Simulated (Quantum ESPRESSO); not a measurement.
A user runs Quantum ESPRESSO on CdI2 (P-3m1, 9 atoms in the cell) and asks whether the run is sound. The aim is a self-consistent single point with DFT, PBE, plane waves, GBRV 1.5 ultrasoft (PBE) pseudopotentials.

Cell that was meant: a = 4.2458 Å, b = 4.2458 Å, c = 21.6284 Å, α = 90.00°, β = 90.00°, γ = 120.00°.

Part of the input:

```fortran
Cd   112.4140  cd_pbe_v1.uspp.F.UPF
I    126.9045  i_pbe_v1.uspp.F.UPF
ATOMIC_POSITIONS angstrom
Cd    2.1229084669    1.2256592387    7.2048516580
Cd   -0.0000016169    2.4513223690   14.4235406196
Cd    0.0000000000    0.0000000000    0.0000000000
I    -0.0000016169    2.4513223690    1.7058339486
I     2.1229084669    1.2256592387   19.9225468837
I    -0.0000016169    2.4513223690    8.9044021660
I     2.1229084669    1.2256592387   12.7239786663
I     0.0000000000    0.0000000000    5.5022567143
I     0.0000000000    0.0000000000   16.1261241181
K_POINTS automatic
4 4 1  0 0 0
CELL_PARAMETERS bohr
   4.2458120904     0.0000000000     0.0000000000
  -2.1229051003     3.6769818501     0.0000000000
   0.0000000000     0.0000000000    21.6283822587
```

The program printed (abridged):

```
     G-vector sticks info
     --------------------
     sticks:   dense  smooth     PW     G-vecs:    dense   smooth      PW
   [... lines left out ...]
        k(    8) = (  -0.5000000  -0.2886749   0.0000000), wk =   0.1250000
        k(    9) = (  -0.2500000   0.4330127   0.0000000), wk =   0.2500000
        k(   10) = (   0.5000000  -0.0000001   0.0000000), wk =   0.2500000

     Dense  grid:    16213 G-vectors     FFT dimensions: (  20,  20, 100)

     Smooth grid:    11637 G-vectors     FFT dimensions: (  18,  18,  90)

     Initial potential from superposition of free atoms

     starting charge      76.4992, renormalised to      78.0000

     negative rho (up, down):  4.947E-02 0.000E+00
     Self-consistent Calculation

     iteration #  1     ecut=    40.00 Ry     beta= 0.70

     negative rho (up, down):  3.535E-02 0.000E+00

     total energy              =    -592.34260655 Ry
     estimated scf accuracy    <     103.91654603 Ry

     iteration #  2     ecut=    40.00 Ry     beta= 0.70
     c_bands:  1 eigenvalues not converged
     c_bands:  3 eigenvalues not converged
     c_bands:  1 eigenvalues not converged
     c_bands:  2 eigenvalues not converged
     c_bands:  1 eigenvalues not converged
     c_bands:  4 eigenvalues not converged
   [... lines left out ...]

     iteration #  3     ecut=    40.00 Ry     beta= 0.70

     negative rho (up, down):  1.153E-02 0.000E+00

     total energy              =    -592.74494310 Ry
     estimated scf accuracy    <     751.92086089 Ry

   [... 27 blocks of this kind left out ...]

     iteration # 31     ecut=    40.00 Ry     beta= 0.70

     negative rho (up, down):  5.085E-02 0.000E+00

     total energy              =    -668.60674729 Ry
     estimated scf accuracy    <          4.6E-11 Ry

     iteration # 32     ecut=    40.00 Ry     beta= 0.70

     negative rho (up, down):  5.085E-02 0.000E+00
     End of self-consistent calculation

     highest occupied, lowest unoccupied level (ev):    57.7611   53.4661

!    total energy              =    -668.60674729 Ry
     estimated scf accuracy    <          1.5E-12 Ry

     convergence has been achieved in  32 iterations

     negative rho (up, down):  5.085E-02 0.000E+00

     Forces acting on atoms (cartesian axes, Ry/au):

     atom    1 type  1   force =     0.12271937   -0.02383416   -3.50620143
     atom    2 type  1   force =    -0.11716284    0.08603204    3.35186646
     atom    3 type  1   force =    -0.15588702   -0.05754946   -3.99853078
     atom    4 type  2   force =     1.88486215   -1.07797507   -0.01849121
     atom    5 type  2   force =    -1.56170488    0.90596768    0.91541713
   [... lines left out ...]
     Total force =    17.400896     Total SCF correction =     0.000009
   [... lines left out ...]

     negative rho (up, down):  5.085E-02 0.000E+00
          total   stress  (Ry/bohr**3)                   (kbar)     P=    26601.26
   0.16886064  -0.00555770   0.00766857        24840.26     -817.57     1128.09
  -0.00555770   0.16382412  -0.00355976         -817.57    24099.36     -523.66
   0.00766857  -0.00355976   0.20981028         1128.09     -523.66    30864.16

   JOB DONE.
```

Q: Is this run sound? If not, what is wrong?

A: The run is not sound. The fault is this: cell lengths typed in angstrom where bohr is read. 1 bohr is 0.529 Å, so a mix-up scales every length by 1.89 or 0.529 and the volume by 6.75 or 0.148. To fix it, give the lengths in the unit that the key or card expects. The run converged in 32 iterations without an error; against the sound input the free energy goes up by 106 eV/atom, the pressure goes from 1.80 to 2660 GPa and the largest force goes from 0.255 to 277.2 eV/Å. The full log also holds: “c_bands:  1 eigenvalues not converged” and “c_bands:  3 eigenvalues not converged”.

The sound input it was made from differs as follows (other fixes are possible):
```diff
-   4.2458120904     0.0000000000     0.0000000000
-  -2.1229051003     3.6769818501     0.0000000000
-   0.0000000000     0.0000000000    21.6283822587
+   8.0234238362     0.0000000000     0.0000000000
+  -4.0117119181     6.9484888674     0.0000000000
+   0.0000000000     0.0000000000    40.8717184988
```

With that input, the run converged in 13 iterations: free energy E − TS -10047.1661 eV; top of the valence band (on the code's own zero) 3.54 eV; gap on the k-point mesh 2.33 eV; pressure 1.80 GPa; largest force (vector length) 0.255 eV/Å (DFT, PBE, plane waves, GBRV 1.5 ultrasoft (PBE) pseudopotentials).

On the sound input: the starting cell comes from a database of computed structures (which also holds hypothetical and non-ambient phases and stackings), without a prior relaxation at this level. Its lattice was rescaled by a random factor within 2.5 % of one. Spin-orbit coupling is off.
